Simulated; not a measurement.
# Quick settings and what they miss: SiRu (P2_13, 8 atoms in the cell)

Self-consistent single point.

```
SiRu
1.0
    4.76275     0.00000     0.00000
    0.00000     4.76275     0.00000
    0.00000     0.00000     4.76275
Si Ru
4 4
Cartesian
  0.77357   1.60781   3.15494
  1.60781   3.15494   0.77357
  3.15494   0.77357   1.60781
  3.98918   3.98918   3.98918
  4.14640   2.99772   1.76503
  2.99772   1.76503   4.14640
  1.76503   4.14640   2.99772
  0.61635   0.61635   0.61635
```

Method of the run: PBE (plane waves, PAW).

Base settings: basis.ecutwfc = 420 eV; kpoints.mp_grid.grid = 7 7 7; hamiltonian.xc = pbe; hamiltonian.pseudopotentials = {kind: paw}, with the files named one by one; scf.occupations.method = gaussian; scf.occupations.width = 0.02 eV.

Tight run (finer mesh or higher cutoff; not a proven limit): basis.ecutwfc: 420 eV → 590 eV; kpoints.mp_grid.grid: 7 7 7 → 10 10 10; scf.convergence.dr2_threshold: default (1e-07 eV) → 1e-09 eV. It gave top of the valence band (on the code's own zero) 17.38 eV; gap on the k-point mesh 0.23 eV; pressure -4.04 GPa; largest force (vector length) 0.123 eV/Å.

Quick runs, as changes from the base:
- A: the base itself
- B: basis.ecutwfc: 420 eV → 295 eV; kpoints.mp_grid.grid: 7 7 7 → 4 4 4; kpoints.mp_grid.shift: default → 0.5 0.5 0.5
- C: kpoints.mp_grid.grid: 7 7 7 → 4 4 4; scf.occupations.method: gaussian → fermi_dirac; scf.occupations.width: 0.02 eV → 0.136 eV; kpoints.mp_grid.shift: default → 0.5 0.5 0.5; scf.convergence.dr2_threshold: default (1e-07 eV) → 0.0001 eV
- D: basis.ecutwfc: 420 eV → 210 eV; kpoints.mp_grid.grid: 7 7 7 → 4 4 4; scf.occupations.width: 0.02 eV → 0.272 eV; kpoints.mp_grid.shift: default → 0.5 0.5 0.5
- E: basis.ecutwfc: 420 eV → 210 eV; kpoints.mp_grid.grid: 7 7 7 → 8 8 8; scf.occupations.method: gaussian → methfessel_paxton; scf.occupations.width: 0.02 eV → 0.5 eV
- F: basis.ecutwfc: 420 eV → 335 eV; kpoints.mp_grid.grid: 7 7 7 → 6 6 6; scf.occupations.method: gaussian → cold; scf.occupations.width: 0.02 eV → 0.136 eV

Energies are extrapolated to zero smearing width, which holds to low order in the width alone.

Dashes: gap of C, D, E, F, left out as unsure on this mesh or at this smearing.

Gaps are read on each run's own mesh, which may miss the band edges.

The count of work is k-points × plane waves × bands × iterations; it is no time. 

Pressures in the table are the program's without its Pulay estimate, at a fixed set of plane waves; the tight run's value above holds the estimate.

The starting cell comes from a database of computed structures (which also holds hypothetical and non-ambient phases and stackings), without a prior relaxation at this level. Its lattice was rescaled by a random factor within 2.5 % of one. Spin polarisation is off. In the base run, with a pressure of about -4 GPa the cell is away from its equilibrium volume at this level.

```tsv
run	energy less tight (meV/atom)	pressure less tight (GPa)	largest miss in a force vector (eV/Å)	gap on the mesh less tight (eV)	count of work / tight
A	1.6	-0.03	0.001	0.037	0.15
B	118.2	-12.13	0.019	0.067	0.014
C	5.7	0.24	0.058	–	0.025
D	3283.6	-188.70	0.354	–	0.0099
E	3219.5	-185.87	0.379	–	0.11
F	17.8	-2.22	0.009	–	0.10
```

Among the runs at the tight run's level, the energy misses run from 1.6 to 3283.6 meV/atom.

Left out of this page: 1 run of the series with a known weakness of the program.

Keys are those of the program.
